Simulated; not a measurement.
System: antifluorite K2S. Method: r²SCAN0 (PAW).

Numerical settings: plane-wave cutoff 520 eV, 6×6×6 k mesh, Fermi–Dirac smearing 0.01 eV, scalar-relativistic PAW data made under PBE.

Properties against volume:

| V (Å³/atom) | P (GPa) | direct gap at Γ (eV) | smallest gap on the k mesh (eV) |
|---|---|---|---|
| 31.966 | 1.18 | 4.576 | 4.326 |
| 33.073 | 0.36 | 4.442 | 4.230 |
| 33.648 | -0.01 | 4.376 | 4.182 |
| 34.489 | -0.50 | 4.283 | 4.114 |
| 35.330 | -0.92 | 4.195 | 4.047 |

The fundamental gap (4.18 eV at the equilibrium volume, on the SCF mesh) lies elsewhere than Γ–Γ.
